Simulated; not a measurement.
Results of HSE06 (plane waves, PAW) for MgSe (F-43m, No. 216, 2 atoms in the cell; start mp-13031; a measured phase of this formula has another space group).

Settings: plane-wave cutoff 460 eV, 8×8×8 k mesh, Fermi–Dirac smearing 0.01 eV, scalar-relativistic PAW data made under PBE.

Cell (relaxed with PBEsol):

Space group F-43m (No. 216); a = 5.937 Å, b = 5.937 Å, c = 5.937 Å, α = 90.00°, β = 90.00°, γ = 90.00°

```
atom  site  symmetry       x       y       z
----  ----  --------  ------  ------  ------
Mg      4a      -43m  0.0000  0.0000  0.0000
Se      4c      -43m  0.2500  0.2500  0.2500
```
(The calculation used a cell of 2 atoms; values per cell refer to that cell.)

**Question.** Predict the band gap.

**Answer.** 
* **band gap**: 3.64 eV (on the SCF k mesh) (direct)

Note: cell and atoms aren't relaxed at this level (pressure 0.4 GPa).

Spin–orbit coupling is not included.

Static lattice: no zero-point or thermal effects.

A start named mp-… is a Materials Project structure, which need not be a measured phase.

The program is a quantum-chemistry and plane-wave code.
